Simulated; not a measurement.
Amorphous silicon nitride (Si45N60), 105 atoms at 2.94 g/cm³, one PBE-relaxed geometry, zone centre. Methods: PBE, scalar-relativistic without spin-orbit coupling; r2SCAN, scalar-relativistic without spin-orbit coupling. Plane waves to 420 eV (r2SCAN 500 eV). At PBE the levels at both edges of the gap are localised (band-tail or defect states), and the nearest spread-out levels lie 3.1 eV apart at the zone centre. The higher rungs were started with moments on some atoms, which died out.

A CHGNet melt-quench gave the starting glass, which DFT then relaxed. N atoms were pushed apart under 1.9 Å during the dynamics, to hinder bonds among them. The hot cell started wider than the set density and was brought back towards it in steps. It is the lowest in DFT energy of 2 quenches. It is a model cell: composition and starting density were chosen by hand, and all elements were melted together. No dispersion term was used. Its density started from a set value of 2.94 and ended at 2.94 g/cm³. The quench (nominally 600 K/ps over its main leg) was far faster than any real one, so the model tends to hold more defects than a real film. A cell of this size samples the disorder only roughly. The volume was held where the preparation left it and the shape relaxed, at a PBE pressure of -2.5 GPa (tension). Stress components on the final sampling reach 2.5 GPa.

The relaxation ran on the zone centre alone. At PBE the gap between localised states is 1.84 eV on a 2×2×2 Γ-centred mesh, and the spacing at the zone centre alone 1.89 eV.

Task: What zone-centre spacing does r2SCAN give, roughly?

Result: 2.27 eV (+0.38 eV against PBE).

The highest filled and the lowest empty state spread over these numbers of atoms (participation numbers): PBE: 6.9 and 13.7; r2SCAN: 6.5 and 13.3.
